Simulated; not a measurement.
Consider interstitial H in rock-salt ZrN, neutral cell. Calculation: PBE, PAW (plane waves to 420 eV).

Input file:

Input:
```yaml
crystal:
  lattice:
    - [9.18938577, 0.0, 0.0]
    - [0.0, 9.18938577, 0.0]
    - [0.0, 0.0, 9.18938577]
  atoms:
    - { symbol: Zr, position: [0.0001072, 0.000011, 0.0030513] }
    - { symbol: Zr, position: [-0.0016073, -0.0010557, 0.5028163] }
    - { symbol: Zr, position: [-0.0013073, 0.503181, -0.000671] }
    - { symbol: Zr, position: [-0.0011113, 0.5000767, 0.5004235] }
    - { symbol: Zr, position: [0.5019975, -0.0004821, -0.0007339] }
    - { symbol: Zr, position: [0.4997713, -0.00071, 0.5002387] }
    - { symbol: Zr, position: [0.5002211, 0.50069, 0.0002847] }
    - { symbol: Zr, position: [0.4997823, 0.4999914, 0.5007959] }
    - { symbol: N, position: [0.2637547, -0.0096144, -0.0135686] }
    - { symbol: N, position: [0.249124, 0.0003084, 0.4974694] }
    - { symbol: N, position: [0.2499419, 0.4977268, 0.0005532] }
    - { symbol: N, position: [0.2498561, 0.4997931, 0.5007907] }
    - { symbol: N, position: [0.7520267, 0.0004799, 0.0011217] }
    - { symbol: N, position: [0.7492787, 0.0000823, 0.5009985] }
    - { symbol: N, position: [0.7497898, 0.5007078, 0.0009765] }
    - { symbol: N, position: [0.7495051, 0.5000757, 0.5009437] }
    - { symbol: Zr, position: [0.0073197, 0.2561641, 0.2519502] }
    - { symbol: Zr, position: [-0.0016765, 0.2506823, 0.7475664] }
    - { symbol: Zr, position: [-0.0014363, 0.7477831, 0.2503219] }
    - { symbol: Zr, position: [-0.0014313, 0.749376, 0.7493288] }
    - { symbol: Zr, position: [0.5022889, 0.2513615, 0.251402] }
    - { symbol: Zr, position: [0.4996403, 0.2503165, 0.7503019] }
    - { symbol: Zr, position: [0.4998705, 0.7503447, 0.2500575] }
    - { symbol: Zr, position: [0.4994696, 0.749804, 0.7496405] }
    - { symbol: N, position: [0.2641729, 0.2581065, 0.2689617] }
    - { symbol: N, position: [0.2488661, 0.2494119, 0.7529905] }
    - { symbol: N, position: [0.2492639, 0.7528354, 0.2489347] }
    - { symbol: N, position: [0.2485255, 0.7492243, 0.7485927] }
    - { symbol: N, position: [0.752215, 0.2508358, 0.2503543] }
    - { symbol: N, position: [0.7490423, 0.2499995, 0.7505841] }
    - { symbol: N, position: [0.74938, 0.7509187, 0.2500849] }
    - { symbol: N, position: [0.7485985, 0.7505436, 0.7505336] }
    - { symbol: Zr, position: [0.2502046, -0.0023302, 0.2442513] }
    - { symbol: Zr, position: [0.2498677, -0.0010264, 0.7471882] }
    - { symbol: Zr, position: [0.2500155, 0.5031095, 0.2510609] }
    - { symbol: Zr, position: [0.2492919, 0.5001191, 0.7499137] }
    - { symbol: Zr, position: [0.7467492, -0.0002374, 0.2512632] }
    - { symbol: Zr, position: [0.7488351, -0.0000536, 0.7502476] }
    - { symbol: Zr, position: [0.7487835, 0.5012708, 0.2508319] }
    - { symbol: Zr, position: [0.7487858, 0.5005843, 0.7502584] }
    - { symbol: N, position: [-0.0074062, -0.0062654, 0.2606381] }
    - { symbol: N, position: [-0.0007122, -0.000276, 0.7525785] }
    - { symbol: N, position: [-0.0011538, 0.4979631, 0.2497929] }
    - { symbol: N, position: [-0.0010917, 0.4997103, 0.7496665] }
    - { symbol: N, position: [0.4968646, 0.0012592, 0.2499196] }
    - { symbol: N, position: [0.4990497, 0.0006651, 0.7492333] }
    - { symbol: N, position: [0.4989476, 0.5011934, 0.2502178] }
    - { symbol: N, position: [0.4987141, 0.5003806, 0.750833] }
    - { symbol: Zr, position: [0.2510638, 0.248746, -0.008116] }
    - { symbol: Zr, position: [0.249817, 0.2506143, 0.503324] }
    - { symbol: Zr, position: [0.2499979, 0.7475241, -0.0014061] }
    - { symbol: Zr, position: [0.2494224, 0.749481, 0.4997458] }
    - { symbol: Zr, position: [0.7468697, 0.2512251, -0.0001025] }
    - { symbol: Zr, position: [0.7486492, 0.2503078, 0.500904] }
    - { symbol: Zr, position: [0.7490156, 0.7500088, 0.0000784] }
    - { symbol: Zr, position: [0.7488257, 0.7496636, 0.5005314] }
    - { symbol: N, position: [-0.003515, 0.2648269, -0.0054108] }
    - { symbol: N, position: [-0.0010874, 0.2494518, 0.4979337] }
    - { symbol: N, position: [-0.0002907, 0.7531265, -0.0006013] }
    - { symbol: N, position: [-0.0006279, 0.7489711, 0.4994821] }
    - { symbol: N, position: [0.4972101, 0.2499952, 0.0006679] }
    - { symbol: N, position: [0.4991827, 0.24892, 0.5012467] }
    - { symbol: N, position: [0.4990567, 0.7501079, -0.0000908] }
    - { symbol: N, position: [0.4989677, 0.7490901, 0.4995428] }
    - { symbol: H, position: [0.1296199, 0.1254788, 0.1240916] }
  symmetry: { detect: false }
basis:
  ecutwfc: 420
  ecutrho_ratio: 4
  xc_grid: 2
kpoints:
  mp_grid: { grid: [2, 2, 2], shift: [0.5, 0.5, 0.5] }
hamiltonian:
  xc: pbe
  dispersion: none
  pseudopotentials: { kind: paw }
scf:
  occupations: { method: fermi_dirac, width: 0.1 }
  n_extra_bands: 41
  lower_state_search: "off"
relax:
  f_tol: 0.025
  max_steps: 70
  adjacent_minimum: "off"
  escape_saddle: false
output:
  forces: true
```

Output (shortened: later set-up and iteration lines, positions, band rows cut):

```
Relaxation: its limit of steps is 70 (relax.max_steps)
WARN dft: RAYON_NUM_THREADS=4 ignored (pool sized by the plan → 4); use --threads N
Pseudopotentials: kind: paw
Pseudopotential: Zr, paw, valence charge 12
Pseudopotential: N, paw, valence charge 5
Pseudopotential: H, paw, valence charge 1
Functional definition: PBE
Crystal: 65 atoms, lattice volume = 775.996 Å³
Basis set: ecut = 420 eV, 15203 PW (Γ), exchange–correlation on 128×128×128 points (8 copies of the dense FFT grid, shifted against one another)
Bands: 314, of which v1, the nominal top of the filled ones, is band 273 counted from 1 (272 counted from 0)
Symmetry: 1 space group operations
k-points: 4 of 8 (time reversal used)
Initial density: superposition of atomic densities (neutral atoms: chi_scale 0, normalization atom), corrected by the library's trained network
Initial wavefunctions: pseudopotential atomic-orbital guess
Eigensolver: davidson
Functional: x = pbe(κ = 0.804, μ = 0.2195149727645171), c = pbe(β = 0.06672455060314922)
SCF iter   1: F=—  HF=-146295.121062 eV  |F-HF|=—  |Δ(HF+E_count)|=         —  Δρ=3.79e-3  dr2=2.30e-1  ethr=1.77e-3  ⟨swp⟩=5.0  Hψ=4698  notcnv=0
all-band conjugate gradients solve this SCF's bands
preconditioner: auto → Kerker (q_TF=auto, 2.572 Å⁻¹)
SCF iter   2: F=—  HF=-146295.064125 eV  |F-HF|=—  |Δ(HF+E_count)|=   5.69e-2  Δρ=1.58e-3  dr2=4.66e-2  ethr=4.21e-5  ⟨swp⟩=2.0  Hψ=1900  notcnv=0
SCF iter   3: F=—  HF=-146295.057968 eV  |F-HF|=—  |Δ(HF+E_count)|=   6.16e-3  Δρ=6.39e-4  dr2=1.09e-2  ethr=8.55e-6  ⟨swp⟩=2.0  Hψ=1712  notcnv=0
SCF iter   4: F=—  HF=-146295.052911 eV  |F-HF|=—  |Δ(HF+E_count)|=   5.06e-3  Δρ=2.36e-4  dr2=6.73e-4  ethr=2.00e-6  ⟨swp⟩=2.0  Hψ=1716  notcnv=0
SCF iter   5: F=—  HF=-146295.052785 eV  |F-HF|=—  |Δ(HF+E_count)|=   1.26e-4  Δρ=5.85e-5  dr2=4.52e-5  ethr=1.24e-7  ⟨swp⟩=2.0  Hψ=1741  notcnv=0
SCF iter   6: F=-146295.052775 eV  HF=-146295.052779 eV  |F-HF|=3.81e-6  |Δ(HF+E_count)|=   6.40e-6  Δρ=2.54e-5  dr2=5.18e-6  ethr=2.87e-9  ⟨swp⟩=4.0  Hψ=3660  notcnv=0
SCF 1 converged in 6 iterations: F = -146295.052775 eV  dr2 = 5.18e-6
relax step   1: F+E_penalty+E_count = -146295.05277489 eV  Δ(F+E_penalty+E_count) = +0.000e0 eV  max|allowed force component| = 9.816e-1 eV/Å  Δτ_max = 0.0000 Å  (6 SCF iters, dr2 threshold 1.56e-5 eV, accepted)
density extrapolation: transplant  |δρ|_rms = 3.385e-2 e/Å³  SAD shift = 7.999e-2 e/Å³
SCF 2 converged in 6 iterations: F = -146295.147034 eV  dr2 = 1.06e-5
relax step   2: F+E_penalty+E_count = -146295.14703423 eV  Δ(F+E_penalty+E_count) = -9.426e-2 eV  max|allowed force component| = 6.384e-1 eV/Å  Δτ_max = 0.1509 Å  (6 SCF iters, dr2 threshold 6.02e-5 eV, accepted)
density extrapolation: transplant  |δρ|_rms = 3.383e-2 e/Å³  SAD shift = 7.520e-2 e/Å³
SCF 3 converged in 7 iterations: F = -146295.183424 eV  dr2 = 1.25e-5
relax step   3: F+E_penalty+E_count = -146295.18342410 eV  Δ(F+E_penalty+E_count) = -3.639e-2 eV  max|allowed force component| = 2.935e-1 eV/Å  Δτ_max = 0.0933 Å  (7 SCF iters, dr2 threshold 2.55e-5 eV, accepted)
density extrapolation: transplant  |δρ|_rms = 3.399e-2 e/Å³  SAD shift = 5.667e-2 e/Å³
SCF 4 converged in 7 iterations: F = -146295.303186 eV  dr2 = 5.79e-6
relax step   4: F+E_penalty+E_count = -146295.30318603 eV  Δ(F+E_penalty+E_count) = -1.198e-1 eV  max|allowed force component| = 4.812e-2 eV/Å  Δτ_max = 0.0515 Å  (7 SCF iters, dr2 threshold 1.82e-5 eV, accepted)
density extrapolation: transplant  |δρ|_rms = 3.380e-2 e/Å³  SAD shift = 6.621e-3 e/Å³
SCF 5 converged in 7 iterations: F = -146295.304771 eV  dr2 = 4.46e-8
relax step   5: F+E_penalty+E_count = -146295.30477064 eV  Δ(F+E_penalty+E_count) = -1.585e-3 eV  max|allowed force component| = 3.774e-2 eV/Å  Δτ_max = 0.0095 Å  (7 SCF iters, accepted)
density extrapolation: transplant  |δρ|_rms = 3.381e-2 e/Å³  SAD shift = 3.346e-3 e/Å³
SCF 6 converged in 7 iterations: F = -146295.306464 eV  dr2 = 1.39e-8
relax step   6: F+E_penalty+E_count = -146295.30646432 eV  Δ(F+E_penalty+E_count) = -1.694e-3 eV  max|allowed force component| = 1.122e-2 eV/Å  Δτ_max = 0.0032 Å  (7 SCF iters, accepted)
SCF converged after 7 iterations
Free energy (F): -146295.306464 eV
Harris-Foulkes:  -146295.306464 eV  (|F-HF|=4.63e-9)
Internal energy: -146293.944603 eV  (E = F + TS)
E sigma→0 (E₀):  -146294.625534 eV
Entropy (-TS):   -1.361861 eV (-20.952 meV/atom)
Fermi energy:    17.596935 eV
--- Per-component energies (eV) ---
  E_band       = -870.734520
  E_kinetic    = 14974.581987
  E_local      = -20029.796951  (includes V_loc(G=0)·N_el)
  E_nonlocal   = 3944.812950
  E_hartree    = 6030.565106
  E_xc         = -7185.350893
  E_vxc        = -8675.241177  (∫ρ·V_xc dr)
  E_paw        = -98574.351350  (= ΣΔE_a)
  E_vpaw       = -3146.222636  (= ΣTr[D̂ρ^β])
  E_aug_tail   = 0.002410  (compensation charges beyond the density's cutoff)
  E_ewald      = -45454.407862
  E_smearing   = -1.361861  (= −TS)
  E_closure    = 0.000000  (closes the sum)
  Σ components = -146295.306464   (vs F -146295.306464, Δ=0.00e0)
  [band-id]    e_kinetic+e_local+e_nonlocal+2·e_hartree+e_vxc+e_vpaw+e_augmentation_tail = -870.733206   (vs E_band -870.734520, Δ=1.31e-3)
--- Forces (eV/Å), atoms counted from 1 ---
  atom   1  Zr     0.00109058    -0.00564242    -0.00566164
  atom   2  Zr     0.00072117     0.00376725     0.00962282
  atom   3  Zr     0.00203868     0.00973997     0.00348339
  atom   4  Zr     0.00098733    -0.00227661     0.00021982
  atom   5  Zr     0.00546314     0.00339797     0.00183784
  atom   6  Zr     0.00090266    -0.00494301    -0.00220255
  atom   7  Zr     0.00091900    -0.00339292    -0.00366946
  atom   8  Zr    -0.00032664     0.00368340     0.00313989
  atom   9  N     -0.00177777     0.00130596    -0.00043966
  atom  10  N     -0.00011987     0.00137415     0.00247157
  atom  11  N      0.00073075     0.00286480     0.00014248
  atom  12  N     -0.00004543    -0.00176321    -0.00041255
  atom  13  N     -0.00396356    -0.00197516    -0.00222317
  atom  14  N     -0.00035441     0.00286738     0.00047654
  atom  15  N     -0.00123848     0.00082918     0.00357389
  atom  16  N     -0.00252726     0.00112830     0.00155062
  atom  17  Zr    -0.00117940     0.00502419     0.00598332
  atom  18  Zr     0.00210882    -0.00157498    -0.01011140
  atom  19  Zr     0.00051489    -0.00800543    -0.00441386
  atom  20  Zr    -0.00108550    -0.00186255     0.00049014
  atom  21  Zr     0.00767649    -0.00168406    -0.00181581
  atom  22  Zr     0.00129389     0.00541006     0.00246649
  atom  23  Zr     0.00148020     0.00215107     0.00621196
  atom  24  Zr     0.00150727    -0.00411032    -0.00534370
  atom  25  N      0.00379632     0.00104837    -0.00187343
  atom  26  N     -0.00015571    -0.00025970    -0.00490274
  atom  27  N     -0.00063141    -0.00483902    -0.00151100
  atom  28  N     -0.00088180     0.00043570     0.00144885
  atom  29  N     -0.00172917     0.00286615     0.00248011
  atom  30  N     -0.00245902    -0.00291109    -0.00131117
  atom  31  N     -0.00109666    -0.00141512    -0.00236925
  atom  32  N     -0.00246932    -0.00241030    -0.00240582
  atom  33  Zr     0.00639802    -0.00284777     0.00242653
  atom  34  Zr     0.00145038     0.00136584    -0.00525680
  atom  35  Zr    -0.00170276     0.00241666     0.00092692
  atom  36  Zr    -0.00323653    -0.00167692     0.00090469
  atom  37  Zr    -0.01056728    -0.00002264    -0.00165450
  atom  38  Zr     0.00023684     0.00516914     0.00186816
  atom  39  Zr     0.00166850    -0.00126179    -0.00622491
  atom  40  Zr    -0.00208858    -0.00113659     0.00223518
  atom  41  N      0.00075181    -0.00100321     0.00271744
  atom  42  N      0.00039270     0.00145248    -0.00177767
  atom  43  N     -0.00024346     0.00498655    -0.00057467
  atom  44  N      0.00324300     0.00141001    -0.00241153
  atom  45  N      0.00110395     0.00162891    -0.00029522
  atom  46  N     -0.00129686     0.00164717     0.00002603
  atom  47  N     -0.00119300    -0.00003332    -0.00160672
  atom  48  N      0.00244958     0.00215725    -0.00252696
  atom  49  Zr     0.00614349     0.00113794    -0.00284565
  atom  50  Zr    -0.00257521     0.00056152     0.00465808
  atom  51  Zr    -0.00115742    -0.00446647     0.00064577
  atom  52  Zr     0.00004110     0.00068257    -0.00041608
  atom  53  Zr    -0.01121902    -0.00116952     0.00064242
  atom  54  Zr     0.00177551    -0.00348651    -0.00032028
  atom  55  Zr     0.00197625     0.00093399     0.00318732
  atom  56  Zr    -0.00408761     0.00117646     0.00015748
  atom  57  N     -0.00001039     0.00196712    -0.00332497
  atom  58  N      0.00061545    -0.00054438     0.00370071
  atom  59  N      0.00029314    -0.00360994     0.00158518
  atom  60  N      0.00249996    -0.00217855     0.00161856
  atom  61  N      0.00098319     0.00019806     0.00070267
  atom  62  N     -0.00111037    -0.00128718     0.00128651
  atom  63  N     -0.00048024    -0.00074593     0.00090144
  atom  64  N      0.00308370    -0.00304512     0.00366771
  atom  65  H     -0.00331545     0.00077820     0.00043291
  max |Σ_I F_I| component: 1.80e-5 eV/Å
--- Band table ---
  band table: none
--- Relaxed structure (6 steps of the walk, 6 accepted, 0 SCFs on fresh bases) ---
  F+E_penalty+E_count = -146295.30646432 eV   max|allowed force component| = 1.122e-2 eV/Å
```
